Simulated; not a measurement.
Start of a relaxation of Be 2H (hh) (in a parent form that need not be the stable one):

```yaml
crystal:
  lattice:
    - [2.23446, 0.00000, 0.00000]
    - [-1.11723, 1.93510, 0.00000]
    - [0.00000, 0.00000, 3.64885]
  atoms:
    - { symbol: Be, position: [0.00000, 0.00000, 0.00000] }
    - { symbol: Be, position: [0.33333, 0.66666, 0.50000] }
```

Computed with PBE (plane waves to 420 eV, PAW). No spin–orbit coupling. Its k-point mesh 21×21×11, Fermi–Dirac width 0.05 eV.

Held fixed: nothing of the cell; free forces relaxed under 0.01 eV/Å.

Q: What does it relax into, and how much energy is released?

A: The energy falls by 0.014 eV, and the end has space group P6_3/mmc, which the start had and the run cannot lower.

```yaml
crystal:
  lattice:
    - [2.26286, 0.00000, 0.00000]
    - [-1.13143, 1.95969, 0.00000]
    - [0.00000, 0.00000, 3.56613]
  atoms:
    - { symbol: Be, position: [0.00000, 0.00000, 0.00000] }
    - { symbol: Be, position: [0.33333, 0.66667, 0.50000] }
```
